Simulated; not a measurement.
Softest phonon (cm⁻¹; i marks imaginary) of zinc blende BN at the wave vectors of a 3×3×3 supercell: harmonic, and from the free-energy Hessian of the stochastic self-consistent harmonic approximation. Plane waves, PAW; each cell fixed at the static size of its functional, times the isotropic strain in length where given.  Melting and other phases are not modelled, and a real frequency shows local stability alone: a distorted phase can still lie lower.

| run | V (Å³/atom) | harmonic | 300 K | 600 K |
|---|---|---|---|---|
| LDA | 5.74 | 428 | 423 ± 0.2 | 423 ± 0.1 |
| PBEsol | 5.86 | ? | ? | 416 ± 0.1 |

### Question
Fill in the missing entries.

### Answer

- PBEsol, harmonic: 421
- PBEsol, 300 K: 417 ± 0.2
